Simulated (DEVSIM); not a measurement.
Device: illuminated InP p-on-n cell, one wavelength, at 350 K.

```csv
layer (left to right),material,thickness (μm),Nd (cm⁻³),Na (cm⁻³),τn (s),τp (s),absorption coefficient (cm⁻¹)
1,InP,0.0600,-,6e17,3.4e-10,2.3e-10,47000
2,InP,1.40,5.7e15,-,9.4e-10,9.4e-10,47000
```

Left contact: ohmic, minority electron recombination velocity 20 cm/s. Right contact: ohmic, minority hole recombination velocity 80000 cm/s. Voltage is applied to the left contact. Recombination: SRH at mid-gap, radiative, Auger. Light enters at the left, 7.5e16 photons cm⁻² s⁻¹, one pass, no reflection. Mobility is μmin + (μ − μmin)/(1 + (N/Nref)^α).

The device is made up for the run: typed textbook-type constants, with dimensions and the other settings drawn at random. Values at 300 K; Nc and Nv go as T^1.5, mobilities as T to minus their exponent, the gap by Varshni's rule with the affinity fixed.

| parameter | InP |
|---|---|
| gap (eV) | 1.344 |
| affinity (eV) | 4.38 |
| permittivity | 12.5 |
| Nc (cm⁻³) | 5.7e17 |
| Nv (cm⁻³) | 1.1e19 |
| μn (cm²/Vs) | 5200 |
| μp (cm²/Vs) | 170 |
| μn,min | 400 |
| μp,min | 10 |
| Nref,n | 3e17 |
| Nref,p | 4.9e17 |
| αn | 0.47 |
| αp | 0.62 |
| T exponent of μn | 2 |
| T exponent of μp | 2 |
| B (cm³/s) | 1.2e-10 |
| Cn (cm⁶/s) | 9e-31 |
| Cp (cm⁶/s) | 9e-31 |
| Varshni α (eV/K) | 0.000363 |
| Varshni β (K) | 162 |

Model (solved in DEVSIM): 1D drift-diffusion, Boltzmann statistics, complete ionisation; no tunnelling, impact ionisation, image-force lowering or self-heating.

Base results: dark forward voltage at 100 A/cm² (V) 0.994; open-circuit voltage (V) 0.604; share of generated pairs collected at short circuit 0.973; dark forward voltage at 1 A/cm² (V) 0.805.

### Question
What follows from this one change: minority lifetime in layer 2 9.4e-10 → 2.8e-10 s?

### Answer
dark forward voltage at 100 A/cm² 0.994 → 0.980 V; open-circuit voltage 0.604 → 0.567 V; share of generated pairs collected at short circuit 0.973 → 0.956; dark forward voltage at 1 A/cm² 0.805 → 0.780 V.

### Question
What follows from this one change: photon flux 7.5e+16 → 2.2e+18 cm^-2 s^-1?

### Answer
dark forward voltage at 100 A/cm² little changed (0.994 V); open-circuit voltage 0.604 → 0.760 V; share of generated pairs collected at short circuit little changed (0.973); dark forward voltage at 1 A/cm² little changed (0.805 V).
